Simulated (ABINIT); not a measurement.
ABINIT 10.0.3, DFT, PBE, plane waves, JTH v2.0 PBE PAW: CsCaH3 (from the phase in space group 221, mp-644203) (H3CaCs), 5 atoms. Basis and mesh were picked for this test and aren't claimed converged.

```yaml
cell: 4.62, 4.62, 4.62 Å; 90, 90, 90°
task: scf
ecut: 25 Ha
pawecutdg: 50 Ha
nband: 16
k mesh (ngkpt): 4×4×4
shiftk: 0×0×0
nstep: 100
tolvrs: 1e-09
occopt: 7
tsmear: 0.002 Ha
prtwf: 0
prtden: 0
paral_kgb: 1
ranks over k-points and spins (np_spkpt): 2
ranks over bands (npband): 1
ranks over FFT planes (npfft): 1
bands a rank in one block (bandpp): 16
wfoptalg: 114
nline: 4 (default)
kptopt: 1 (default)
k-points after symmetry: 10
bands: 16
symmetry_operations: 48
```

Settings of this run: diemac = 12, diemix = 0.2, iprcel = 0, dielng = 1.07748, iscf = 17, npulayit = 7; 2 ranks.

```
iteration  deltaE (Ha)     residm      nres2
---------  -----------  ---------  ---------
1           -5.938E+01  6.863E-04  1.635E+01
2            2.085E-02  3.252E-05  9.769E+00
3            3.487E-02  4.197E-05  4.529E-01
4           -3.112E-04  3.721E-05  1.817E-01
5            5.926E-04  3.548E-04  4.185E-02
6            1.330E-04  1.823E-05  2.127E-03
7           -6.861E-06  1.746E-05  2.328E-03
8            4.167E-06  2.807E-06  2.541E-05
9           -2.801E-07  2.261E-06  1.913E-05
10          -2.472E-08  5.074E-07  4.306E-07
11          -1.304E-08  4.259E-07  1.103E-07
12          -5.750E-09  1.242E-07  6.829E-08
13          -3.497E-09  1.076E-07  4.131E-08
14          -2.270E-09  4.447E-08  2.646E-08
15          -1.387E-09  3.829E-08  1.693E-08
16          -8.747E-10  1.087E-08  1.089E-08
17          -5.575E-10  7.485E-09  7.009E-09
18          -3.347E-10  3.067E-09  4.525E-09
19          -1.845E-10  3.329E-09  2.904E-09
20          -1.128E-10  9.888E-10  1.881E-09
21          -8.221E-11  7.523E-10  1.170E-09
22          -3.191E-11  3.847E-10  7.568E-10
```

It converged after 22 SCF iterations.

### Question
The cycle is slow. Which setting should be changed?

### Answer
This is not unique; one that fits is diemix = 0.7 (default) (9 SCF iterations), all else kept. The change moves the result by: energy under 0.001 meV/atom, pressure under 0.001 GPa. Counts are of single runs.
